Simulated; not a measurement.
Start of a relaxation of wurtzite GaN, (11-20) cell, strained to ZnO (held in plane at the lattice of ZnO):

```yaml
crystal:
  lattice:
    - [5.68024, 0.00000, 0.00000]
    - [0.00000, 5.29381, 0.00000]
    - [0.00000, 0.00000, 3.17028]
  atoms:
    - { symbol: Ga, position: [0.00000, 0.00000, 0.00000] }
    - { symbol: N, position: [0.00000, 0.37600, 0.00000] }
    - { symbol: Ga, position: [0.66667, 0.50000, 0.00000] }
    - { symbol: N, position: [0.66667, 0.87600, 0.00000] }
    - { symbol: Ga, position: [0.50000, 0.00000, 0.50000] }
    - { symbol: N, position: [0.50000, 0.37600, 0.50000] }
    - { symbol: Ga, position: [0.16667, 0.50000, 0.50000] }
    - { symbol: N, position: [0.16667, 0.87600, 0.50000] }
```

Method: PBE (plane waves to 420 eV, PAW). Spin–orbit coupling is left out. Its k-point mesh 6×6×10, Fermi–Dirac width 0.01 eV.

Held fixed: cell quantities a, b, angles; free forces relaxed under 0.01 eV/Å.

Task: What does it relax into, and how much energy is released?

Result: The energy falls by 0.015 eV, and the end has space group Cmc2_1, which the start had and the run cannot lower.

```yaml
crystal:
  lattice:
    - [5.68024, 0.00000, 0.00000]
    - [0.00000, 5.29381, 0.00000]
    - [0.00000, 0.00000, 3.19156]
  atoms:
    - { symbol: Ga, position: [0.99940, 0.99992, 0.00000] }
    - { symbol: N, position: [0.99756, 0.37608, 0.00000] }
    - { symbol: Ga, position: [0.66727, 0.49992, 0.00000] }
    - { symbol: N, position: [0.66910, 0.87608, 0.00000] }
    - { symbol: Ga, position: [0.49940, 0.99992, 0.50000] }
    - { symbol: N, position: [0.49756, 0.37608, 0.50000] }
    - { symbol: Ga, position: [0.16727, 0.49992, 0.50000] }
    - { symbol: N, position: [0.16910, 0.87608, 0.50000] }
```
